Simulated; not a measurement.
MgCl2 (R-3m, No. 166), treated with r²SCAN+rVV10 (PAW).

Run with plane-wave cutoff 560 eV, 12×12×12 k mesh, Fermi–Dirac smearing 0.01 eV, scalar-relativistic PAW data made under PBE.

Computed at the level's own relaxed cell.

```yaml
crystal:
  lattice:
    - [1.81254, 1.04647, 5.83908]
    - [-1.81254, 1.04647, 5.83908]
    - [0.00000, -2.09294, 5.83908]
  atoms:
    - { symbol: Mg, position: [0.00000, 0.00000, 0.00000] }
    - { symbol: Cl, position: [0.25526, 0.25526, 0.25526] }
    - { symbol: Cl, position: [0.74474, 0.74474, 0.74474] }
```

Task: List the 10 lowest band energies at Γ above −25 eV (eV, relative to the valence band maximum), grouping those that round alike.

Result: At Γ: -14.50, -13.62, -3.29, -0.78 (×2), -0.29 (×2), 0.00, 6.35, 7.67.

Note: the relaxation could not lower the start's symmetry, so the cell can be a saddle point above a distorted one.

The program is a code for electronic structure.
